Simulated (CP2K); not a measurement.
Worked example: self-consistent single point of TaN (Fm-3m, 2 atoms in the cell) in CP2K.

Level of theory: PBE, GPW, DZVP-MOLOPT-SR-GTH basis, GTH-PBE potentials (GTH_POTENTIALS) in CP2K 2026.2.

The change in words: lattice scaled by 0.98. Reference geometry:
```
TaN
1.0
    3.12729     0.00000     0.00000
    1.56364     2.70831     0.00000
    1.56364     0.90277     2.55342
Ta N
1 1
Cartesian
  3.12729   1.80554   1.27671
  0.00000   0.00000   0.00000
```

Reference input (self-consistent single point, DFT PBE, GPW, DZVP-MOLOPT-SR-GTH basis, GTH-PBE potentials (GTH_POTENTIALS)): CUTOFF = 500 Ry; REL_CUTOFF = 40 Ry; SMEAR/METHOD = GAUSSIAN; SIGMA = 0.2 eV; KPOINTS/SCHEME = MONKHORST-PACK 9 9 9; XC_FUNCTIONAL = PBE; Ta/BASIS_SET = DZVP-MOLOPT-SR-GTH; Ta/POTENTIAL = GTH-PBE-q13; N/BASIS_SET = DZVP-MOLOPT-SR-GTH; N/POTENTIAL = GTH-PBE-q5; METHOD = GPW; EPS_DEFAULT = 1e-11. This run's input differs from it in these lines:

```diff
@@ -63,5 +63,5 @@
     &CELL
-      A 3.12728600 0.00000000 0.00000000
-      B 1.56364300 2.70830900 0.00000000
-      C 1.56364300 0.90277000 2.55341800
+      A 3.06473900 0.00000000 0.00000000
+      B 1.53237000 2.65414200 0.00000000
+      C 1.53237000 0.88471400 2.50234900
       PERIODIC XYZ
```

Output, abridged:

```
 SCF WAVEFUNCTION OPTIMIZATION

  Step     Update method      Time    Convergence         Total energy    Change
     1 NoMix/Diag. 0.20E+00      -     1.45941475       -69.0245232472 -6.90E+01
     2 Broy./Diag. 0.20E+00      -     0.14956217       -67.7414448727  1.28E+00
     3 Broy./Diag. 0.20E+00      -     0.20533495       -68.1743318756 -4.33E-01
     4 Broy./Diag. 0.20E+00      -     0.03417617       -68.4011540026 -2.27E-01
     5 Broy./Diag. 0.20E+00      -     0.01879285       -68.2247309149  1.76E-01
     6 Broy./Diag. 0.20E+00      -     0.00180519       -68.2334544303 -8.72E-03
   [... 4 lines left out ...]
    11 Broy./Diag. 0.20E+00      -     0.00001084       -68.2532274405  1.01E-05
    12 Broy./Diag. 0.20E+00      -     0.00000030       -68.2532295919 -2.15E-06
    13 Broy./Diag. 0.20E+00      -     0.00000030       -68.2532299167 -3.25E-07
    14 Broy./Diag. 0.20E+00      -     0.00000002       -68.2532299546 -3.79E-08
  *** SCF run converged in    14 steps ***

  Overlap energy of the core charge distribution:               0.00000000350923
  Self energy of the core charge distribution:               -111.53065485753706
  Core Hamiltonian energy:                                     26.16072310781715
  Hartree energy:                                              26.65177572875835
  Exchange-correlation energy:                                 -9.53446123155510
  Smearing free energy correction:                             -0.00061270559471
  Fermi energy:                                                 0.63214460020502

  Total energy:                                               -68.25322995460019
  Total energy (extrapolated to sigma->0):                    -68.25292360180283

                     Mulliken Population Analysis

   [... lines left out ...]

 STRESS| Analytical stress tensor [bar]
 STRESS|                        x                   y                   z
 STRESS|      x        1.46842966638E+05   3.82934197125E+01   2.70775345047E+01
 STRESS|      y        3.82934197125E+01   1.46798261646E+05   1.55128424094E+01
 STRESS|      z        2.70775345047E+01   1.55128424094E+01   1.46787334290E+05
 STRESS| 1/3 Trace                                             1.46809520858E+05
```

The run converged in 14 iterations. Against the reference run the free energy goes up by 14.6 meV/atom and the pressure goes from -6.20 to 14.68 GPa.

The starting cell comes from a database of computed structures (which also holds hypothetical and non-ambient phases and stackings), without a prior relaxation at this level. For this run, on top of that: lattice scaled by 0.98. Spin polarisation is off. Values carry the incompleteness of an atom-centred basis. With a pressure of about 15 GPa the cell is away from its equilibrium volume at this level.

Cost on one core of a shared machine: roughly 70 s.
